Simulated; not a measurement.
**ZnGa₃N₃O (model structure, P3m1, No. 156, 8 atoms in the cell)**

These are PBE (PAW) values and carry that method's errors.

Run with plane-wave cutoff 520 eV, scalar-relativistic PAW data made under PBE.

Cell (relaxed at this level):

```cif
data_Ga3N3OZn
_chemical_formula_sum 'Ga3 N3 Zn1 O1'
_space_group_name_H-M_alt 'P 1'
_space_group_IT_number 1
_cell_length_a 3.25511
_cell_length_b 3.25511
_cell_length_c 10.76389
_cell_angle_alpha 90.000
_cell_angle_beta 90.000
_cell_angle_gamma 120.000
loop_
_space_group_symop_operation_xyz
  'x, y, z'
loop_
_atom_site_label
_atom_site_type_symbol
_atom_site_fract_x
_atom_site_fract_y
_atom_site_fract_z
_atom_site_occupancy
Ga1 Ga 0.66667 0.33333 0.01115 1
N1 N 0.66667 0.33333 0.19044 1
Ga2 Ga 0.00000 0.00000 0.25572 1
N2 N 0.00000 0.00000 0.43466 1
Ga3 Ga 0.66667 0.33333 0.50054 1
N3 N 0.66667 0.33333 0.68076 1
Zn1 Zn 0.00000 0.00000 0.72023 1
O1 O 0.00000 0.00000 0.95622 1
```

| Property | Value |
|---|---|
| bulk modulus B0 | 78.2 GPa |

Note: the bulk modulus is −V dP/dV from two relaxed cells at ±2 % in volume. The pressure is 2.00 GPa at −2 % but only −1.13 GPa at +2 %, so the cell softens strongly as it expands and the value is a mean over this range. PBE makes this cell a metal, with bands that overlap by 0.40 eV. The relaxation could raise the start's symmetry but not lower it, so the cell can be a saddle point.

Computed values are for the static lattice.

Cost on a shared machine: very roughly 17 core-minutes.

A model structure was made by putting elements into a prototype or built by hand; it is no filed structure, need not be a known phase, and can be a saddle point held by its symmetry.

The program is a quantum-chemistry and plane-wave code.
